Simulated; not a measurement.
A 54-atom cell of Nb vacancy + N interstitial in bcc Nb, charge 0, off equilibrium (a step of a relaxation). Calculation: PBE, PAW (plane waves to 420 eV). 4×4×4 shifted k-points, no spin polarisation. The relaxation began from host sites. No random moves were made, so the site's symmetry is held. Other starts of this defect can end lower.

```
54
Lattice="9.933 0.000 0.000 0.000 9.933 0.000 0.000 0.000 9.933" Properties=species:S:1:pos:R:3 pbc="T T T"
Nb     1.655     1.655     1.655
Nb     0.000     0.000     3.311
Nb     1.655     1.655     4.966
Nb     0.000     0.000     6.622
Nb     1.655     1.655     8.277
Nb     0.000     3.311     0.000
Nb     1.655     4.966     1.655
Nb     0.000     3.311     3.311
Nb     1.655     4.966     4.966
Nb     0.000     3.311     6.622
Nb     1.655     4.966     8.277
Nb     0.000     6.622     0.000
Nb     1.655     8.277     1.655
Nb     0.000     6.622     3.311
Nb     1.655     8.277     4.966
Nb     0.000     6.622     6.622
Nb     1.655     8.277     8.277
Nb     3.311     0.000     0.000
Nb     4.966     1.655     1.655
Nb     3.311     0.000     3.311
Nb     4.966     1.655     4.966
Nb     3.311     0.000     6.622
Nb     4.966     1.655     8.277
Nb     3.311     3.311     0.000
Nb     4.966     4.966     1.655
Nb     3.311     3.311     3.311
Nb     4.966     4.966     4.966
Nb     3.311     3.311     6.622
Nb     4.966     4.966     8.277
Nb     3.311     6.622     0.000
Nb     4.966     8.277     1.655
Nb     3.311     6.622     3.311
Nb     4.966     8.277     4.966
Nb     3.311     6.622     6.622
Nb     4.966     8.277     8.277
Nb     6.622     0.000     0.000
Nb     8.277     1.655     1.655
Nb     6.622     0.000     3.311
Nb     8.277     1.655     4.966
Nb     6.622     0.000     6.622
Nb     8.277     1.655     8.277
Nb     6.622     3.311     0.000
Nb     8.277     4.966     1.655
Nb     6.622     3.311     3.311
Nb     8.277     4.966     4.966
Nb     6.622     3.311     6.622
Nb     8.277     4.966     8.277
Nb     6.622     6.622     0.000
Nb     8.277     8.277     1.655
Nb     6.622     6.622     3.311
Nb     8.277     8.277     4.966
Nb     6.622     6.622     6.622
Nb     8.277     8.277     8.277
N      1.242     0.000     0.000
```

Question: Which atoms (counted from 1) feel the largest forces, and how much energy is released by the end of this relaxation?

Answer: 
```tsv
atom	Fx	Fy	Fz	size (eV/Å)
Nb1	-0.50	-0.79	-0.79	1.23
Nb5	-0.50	-0.79	0.79	1.23
Nb13	-0.50	0.79	-0.79	1.23
Nb17	-0.50	0.79	0.79	1.23
Nb18	1.21	0.00	0.00	1.21
N54	0.93	0.00	0.00	0.93
```
Relaxation lowers the energy by 1.37 eV.
